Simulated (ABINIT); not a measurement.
Worked example: self-consistent single point of Sn (I4_1/amd, 2 atoms in the cell) in ABINIT.

Computed with PBE, norm-conserving pseudopotentials (PseudoDojo nc-fr-04 PBE standard) (plane waves; ABINIT).

```yaml
crystal:
  lattice:
    - [-2.97572, 2.97572, 1.61865]
    - [2.97572, -2.97572, 1.61865]
    - [2.97572, 2.97572, -1.61865]
  atoms:
    - { symbol: Sn, position: [0.75000, 0.25000, 0.50000] }
    - { symbol: Sn, position: [0.00000, 0.00000, 0.00000] }
```

Reference input (self-consistent single point, DFT, PBE, plane waves, norm-conserving pseudopotentials (PseudoDojo nc-sr-05 PBE standard)): pseudos = [Sn.upf]; ecut = 72 Ry; occopt = 7; tsmear = 0.2 eV; ngkpt = 7 7 7; nshiftk = 1; shiftk = 0 0 0; potentials = PseudoDojo nc-sr-05 PBE standard; nband = 19; kptopt = 1; nstep = 80; toldfe = 1e-09 Ha. This run's input differs from it in these lines:

```diff
@@ -1,2 +1,2 @@
-# Sn, PseudoDojo nc-sr-05 PBE standard
+# Sn, PseudoDojo nc-fr-04 PBE standard
 pp_dirpath "./"
```

Its files differ too (potentials: PseudoDojo nc-sr-05 PBE standard → PseudoDojo nc-fr-04 PBE standard).

Log, with long lists cut:

```
--- !BeginCycle
solver: {iscf: 7, nstep: 80, nline: 4, wfoptalg: 0, }
tolerances: {toldfe: 1.00E-09, }
...

     iter   Etot(hartree)      deltaE(h)  residm     vres2
 ETOT  1  -157.01901897756    -1.570E+02 5.798E-01 2.211E+00
 ETOT  2  -157.59199317097    -5.730E-01 1.203E-02 2.460E+00
 ETOT  3  -157.59228682045    -2.936E-04 1.446E-02 2.762E-01
 ETOT  4  -157.59230445476    -1.763E-05 1.603E-03 2.776E-02
 ETOT  5  -157.59230681488    -2.360E-06 2.434E-04 5.521E-05
 ETOT  6  -157.59230681960    -4.717E-09 1.708E-04 9.452E-06
 ETOT  7  -157.59230682083    -1.235E-09 9.861E-05 1.085E-07
 ETOT  8  -157.59230682084    -1.177E-11 7.191E-05 2.712E-09
 ETOT  9  -157.59230682085    -3.013E-12 4.031E-05 3.819E-11
 At SCF step    9, etot is converged :
  for the second time, diff in etot=  3.013E-12 < toldfe=  1.000E-09

 Cartesian components of stress tensor (hartree/bohr^3)
  sigma(1 1)=  2.90428852E-05  sigma(3 2)=  0.00000000E+00
  sigma(2 2)=  2.90428852E-05  sigma(3 1)=  0.00000000E+00
  sigma(3 3)=  3.78708192E-06  sigma(2 1)=  0.00000000E+00

 ----iterations are completed or convergence reached----

 reduced coordinates (array xred) for    2 atoms
       0.749999998364      0.249999999449      0.499999998915
      -0.000000001636     -0.000000000551     -0.000000001085
 cartesian forces (eV/Angstrom) at end:
    1      0.00000000000000     0.00000000000000     0.00000000000000
    2     -0.00000000000000    -0.00000000000000    -0.00000000000000
 frms,max,avg= 1.0159468E-24 1.3036733E-24   0.000E+00  0.000E+00  0.000E+00 e/A
   [... lines left out ...]
 Fermi (or HOMO) energy (hartree) =   0.08813   Average Vxc (hartree)=  -0.37759
   [... lines left out ...]
total_energy        : -1.57592306820845E+02
total_energy_eV     : -4.28830475428492E+03
band_energy         : -1.44849976478396E+01
...

-Cartesian components of stress tensor (GPa)         [Pressure= -6.0679E-01 GPa]
- sigma(1 1)=  8.54471039E-01  sigma(3 2)=  0.00000000E+00
- sigma(2 2)=  8.54471039E-01  sigma(3 1)=  0.00000000E+00
- sigma(3 3)=  1.11419778E-01  sigma(2 1)=  0.00000000E+00

 Calculation completed.
```

The run converged in 9 iterations. Against the reference run the pressure hardly changes (-0.63 to -0.61 GPa). Both runs leave out spin–orbit coupling (nspinor = 1), even with the fully relativistic potentials here, so this change doesn't show its effect.

The starting cell comes from a database of computed structures (which also holds hypothetical and non-ambient phases and stackings), without a prior relaxation at this level. Its lattice was rescaled by a random factor within 2.5 % of one.

Cost on one core of a shared machine: roughly 70 s.
